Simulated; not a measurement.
Base system: ZnSe in the zinc blende structure (space group F-43m, No. 216; a = 5.733 Å). Axes: x, y, z lie along the cube axes.

The values are results of PBE (plane waves to 420 eV, PAW, no SOC), not measurements.

Strains are applied to the cell and any free atomic positions relax.

One change was made to it. Results:

| quantity | base | after |
|---|---|---|
| valence-band top at Γ (three highest levels, from the VBM) | 0.00, 0.00, 0.00 eV | 0.00, 0.00, -0.07 eV |
| valley order (the lowest conduction-band minima on the path, energy above the VBM, named in the base's zone) | Γ 1.15 eV; L along ⟨111⟩ 2.49 eV | Γ 1.05 eV; L along [111] 2.42 eV |
| pressure (mean of the normal stresses, compression positive) | 0.00 GPa | -1.08 GPa |

Name the change that was made.
A. uniaxial strain ε_zz = −3.00 %
B. uniaxial strain ε_zz = +1.00 %
C. uniaxial strain ε_zz = −2.00 %
D. uniaxial strain ε_zz = +2.00 %

D, uniaxial strain ε_zz = +2.00 %. For comparison, the valley order in the other runs: uniaxial strain ε_zz = −2.00 % gives Γ 1.18 eV; L along [1-11] 2.47 eV; uniaxial strain ε_zz = −3.00 % gives Γ 1.20 eV; L along [1-11] 2.46 eV; uniaxial strain ε_zz = +1.00 % gives Γ 1.10 eV; L along [111] 2.45 eV.

The levels and masses belong to the bands next to the band gap. Whether these cells are dynamically stable was not tested.

The program is a first-principles code.
